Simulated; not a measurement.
A self-consistent single point of NbMoO4 (Cmmm, 6 atoms in the cell) with the unnamed code

Computed with r2SCAN+U, default PAW files made with PBE (plane waves; the unnamed code).

The input file:

Unnamed-code input:
```yaml
crystal:
  lattice:
    - [3.346470, -3.389705, 0.000000]
    - [3.346470, 3.389705, 0.000000]
    - [0.000000, 0.000000, 3.145770]
  atoms:
    - { symbol: Nb, position_ang: [3.346470, 0.000000, 1.572885], spin: 1.0 }
    - { symbol: Mo, position_ang: [0.000000, 0.000000, 0.000000], spin: 2.0 }
    - { symbol: O, position_ang: [1.327946, 0.000000, 1.572885] }
    - { symbol: O, position_ang: [5.364994, -0.000000, 1.572885] }
    - { symbol: O, position_ang: [3.346470, -1.339883, 0.000000] }
    - { symbol: O, position_ang: [3.346470, 1.339883, 0.000000] }
basis:
  ecutwfc: 500.0
kpoints:
  mp_grid: { grid: [5, 5, 7] }
hamiltonian:
  xc: r2scan
  pseudopotentials: { kind: paw }
  hubbard: { sites: [{ species: Mo, l: d, u_eff: 4.38 }] }
magnetization:
  spin_polarized: true
scf:
  occupations: { method: methfessel_paxton, width: 0.2 }
output:
  forces: true
  eigenvalues: true
  stress: true
```

Output (repeated stretches shortened):

```
WARN dft: RAYON_NUM_THREADS=1 ignored (pool sized by the plan → 1); use --threads N
Nb: projections on atomic orbitals take those of the free atom [Ar 3d10] 4s2 4p6 4d4 5s1, of charge +0.00 (hamiltonian.pseudopotentials.projection_atoms) …
Mo: projections on atomic orbitals take those of the free atom [Ar 3d10] 4s2 4p6 4d5 5s1, of charge +0.00 (hamiltonian.pseudopotentials.projection_atoms) …
O: projections on atomic orbitals take those of the free atom [He] 2s2 2p4, of charge +0.00 (hamiltonian.pseudopotentials.projection_atoms) …
Pseudopotentials: kind: paw
Pseudopotential: Nb, paw, valence charge 13
Pseudopotential: Mo, paw, valence charge 14
Pseudopotential: O, paw, valence charge 6
Crystal: 6 atoms, lattice volume = 71.368 Å³
Basis set: ecut = 500 eV, 1847 PW (Γ), exchange–correlation on 144×144×96 points (64 copies of the dense FFT grid, shifted against one another)
Bands: 33, of which v1, the nominal top of the filled ones, is band 26 counted from 1 (25 counted from 0)
Symmetry: 8 space group operations
Space group: Cmmm (ITA 65), of the structure as read, at distance tolerance 4.1e-5 Å
Magnetic group: BNS 65.481 (UNI 579), of the structure as read, at distance tolerance 4.1e-5 Å
k-points: 36 of 175
PAW frozen core: Nb, regenerated for the run's functional
PAW frozen core: Mo, regenerated for the run's functional
PAW frozen core: O, regenerated for the run's functional
Initial density: superposition of atomic densities (chi_scale 0.1, normalization cell, long waves kept (reshape's long-wave potential 0.03 eV rms))
Starting moments: Σ|m| = 3 μB on 2 of 6 sites
Initial wavefunctions: pseudopotential atomic-orbital guess
Eigensolver: davidson
Functional: x = r2scan, c = r2scan; τ floored in thin density (d = 2e-4 eV/Å³)
SCF iter   1: F=—  HF=-11806.042371 eV  |F-HF|=—  |Δ(HF+E_count)|=         —  Δρ=5.86e-2 (↑4.63e-2 ↓5.86e-2)  dr2=9.79e0  dr2_τ=2.89e-1  dr2_m=1.63e-1  M=2.860 μB ∫|m|=3.138 μB  β_m=1.00  ethr=3.10e-3  ⟨swp⟩=5.0  Hψ=8831  notcnv=0
all-band conjugate gradients solve this SCF's bands
preconditioner: auto → Kerker (q_TF=auto, 2.580 Å⁻¹)
spin=Collinear: Kerker preconditioning applied to the charge; magnetization (m = ρ↑ − ρ↓) channel mixes plain (no charge-response kernel on spin).
SCF iter   2: F=—  HF=-11805.714799 eV  |F-HF|=—  |Δ(HF+E_count)|=   3.28e-1  Δρ=3.34e-2 (↑3.34e-2 ↓3.16e-2)  dr2=2.41e0  dr2_τ=6.56e-2  dr2_m=1.26e-1  M=3.000 μB ∫|m|=3.293 μB  β_m=0.30  ethr=3.10e-3  ⟨swp⟩=2.0  Hψ=4909  notcnv=0  defer=91  κ⁻¹=1.0e0(r=1)
   [... lines left out ...]
SCF iter  25: F=—  HF=-11806.571673 eV  |F-HF|=—  |Δ(HF+E_count)|=   1.48e-7  S|Δr|=    0.00e0  Δρ=2.34e-5 (↑2.34e-5 ↓2.32e-5)  dr2=1.80e-6  dr2_τ=2.19e-8  dr2_m=1.06e-8  M=3.000 μB ∫|m|=3.118 μB  β_m=1.20  ethr=1.34e-8  ⟨swp⟩=2.3  Hψ=3568  notcnv=0 [...]
SCF iter  26: F=—  HF=-11806.571673 eV  |F-HF|=—  |Δ(HF+E_count)|=   4.28e-8  S|Δr|=    0.00e0  Δρ=1.57e-5 (↑1.57e-5 ↓1.21e-5)  dr2=3.03e-7  dr2_τ=6.92e-9  dr2_m=1.45e-8  M=3.000 μB ∫|m|=3.118 μB  β_m=1.20  ethr=3.52e-9  ⟨swp⟩=2.1  Hψ=3675  notcnv=0 [...]
SCF iter  27: F=—  HF=-11806.571674 eV  |F-HF|=—  |Δ(HF+E_count)|=   1.84e-7  S|Δr|=    0.00e0  Δρ=7.82e-6 (↑7.73e-6 ↓7.82e-6)  dr2=1.16e-7  dr2_τ=1.96e-9  dr2_m=5.65e-10  M=3.000 μB ∫|m|=3.118 μB  β_m=1.20  ethr=5.95e-10  ⟨swp⟩=2.3  Hψ=3736  [...]
SCF iter  28: F=-11806.571674 eV  HF=-11806.571674 eV  |F-HF|=2.26e-9  |Δ(HF+E_count)|=   5.93e-8  S|Δr|=    0.00e0  Δρ=3.36e-6 (↑3.36e-6 ↓3.23e-6)  dr2=2.49e-8  dr2_τ=7.29e-10  dr2_m=1.67e-9  M=3.000 μB ∫|m|=3.118 μB  ethr=1.96e-10  ⟨swp⟩=9.4  [...]
SCF 1 converged in 28 iterations: F = -11806.571674 eV  dr2 = 2.49e-8
the search or the solves at the SCF's close seem to have found levels that the self-consistency loop had missed (the run counts 1) …
the last iteration of the SCF fills more bands at one k-point than at another: 26 at σ=↑ k=3 and 28 at σ=↑ k=0 …
Stability not checked (fill_not_monotonic)
SCF converged after 28 iterations
Magnetization: 3.0004 μB (27.0002 up, 23.9998 down)
Absolute magnetization: 3.1193 μB (∫|ρ↑−ρ↓|, with the PAW one-centre terms)
Spin contamination: 0.0298 ħ² per cell (⟨S²⟩ above its minimum at these occupations)
Per-site moments (μB) at R_I (Å): [(0.15036380856240153, 0.8326411500000002), (1.632171073530305, 0.845551575), (0.007369738084313527, 0.8326411500000002), (0.007369738084313672, 0.8326411500000005), (-0.005114721823715948, 0.845551575), [...]
Free energy (F): -11806.571674 eV
Harris-Foulkes:  -11806.571674 eV  (|F-HF|=2.26e-9)
Internal energy: -11806.572353 eV  (E = F + TS)
E sigma→0 (E₀):  -11806.571843 eV
Entropy (-TS):   0.000679 eV (0.113 meV/atom)
Fermi energy:    11.788604 eV
--- Per-component energies (eV) ---
  E_band       = -351.260640
  E_kinetic    = 1536.035664
  E_local      = -3343.769911  (includes V_loc(G=0)·N_el)
  E_nonlocal   = 448.044736
  E_hartree    = 1133.167965
  E_xc         = -641.011554
  E_vxc        = -912.897177  (∫ρ·V_xc dr)
  E_hubbard    = 2.570977  (on-site DFT+U / exact-exchange correction)
  E_vhub       = -4.150180  (the Hubbard potential's part of the band-sum identity)
  E_paw        = -6946.575063  (= ΣΔE_a)
  E_vpaw       = -398.978040  (= ΣTr[D̂ρ^β])
  E_aug_tail   = 0.003981  (compensation charges beyond the density's cutoff)
   [... lines left out ...]
       -4.974271      -0.000000       0.000000
       -0.000000       2.648997      -0.000000
        0.000000      -0.000000       2.688665
  P = ⅓ Tr σ = 0.1211 GPa (1.211 kbar)
  The stress holds the Pulay correction. Without it, at fixed plane waves, as pw.x and ABINIT print it: P = 0.0124 GPa
--- Band table (eV; the first three rows and the last of 72) ---
  k-point 0 ↑: bands = ["-51.9658", "-47.4139", "-25.5731", "-25.5015", "-25.3529", "-22.7899", "-22.6546", "-22.5467", "-9.2009", "-8.3056", "-7.7003", "-7.1214", "3.2749", "3.6688", "4.1082", "4.8479", "5.9765", "7.2564", "7.4908", "7.5813", [...]
  k-point 1 ↑: bands = ["-51.9598", "-47.4061", "-25.5678", "-25.4855", "-25.4271", "-22.7634", "-22.6615", "-22.6476", "-9.0006", "-8.1829", "-7.8545", "-7.2033", "3.6295", "3.9535", "4.3280", "4.7924", "5.8315", "7.0100", "7.5246", "7.7076", [...]
  k-point 2 ↑: bands = ["-51.9487", "-47.3884", "-25.5882", "-25.5551", "-25.4500", "-22.9103", "-22.7026", "-22.6318", "-8.5342", "-8.1889", "-7.9266", "-7.3908", "4.4303", "4.6476", "4.7532", "4.9619", "5.7129", "6.0916", "6.4825", "7.0264", [...]
  k-point 35 ↓: bands = ["-49.8948", "-47.1447", "-23.4516", "-23.2423", "-23.0206", "-22.9117", "-22.3401", "-22.3225", "-8.6009", "-7.8865", "-7.6629", "-7.5512", "5.0978", "5.1191", "5.3875", "5.6393", "5.9961", "6.4956", "6.9285", "7.5600", [...]
Occupation matrices written to occupation_matrices
```

The run converged in 28 iterations.

The starting cell comes from a database of computed structures (which also holds hypothetical and non-ambient phases and stackings), without a prior relaxation at this level. The moments on Nb and Mo were started parallel; this run doesn't test an antiparallel start or orders that need a larger cell. With U or open f shells several self-consistent states can exist. Forces in this geometry exceed 1 eV/Å. The unnamed code's pressure includes its estimate of the finite-basis (Pulay) stress.

These are the values that this program gave, and no reference: magnets with a U can end in a higher state.

Cost on one core of a shared machine: roughly 60 s.
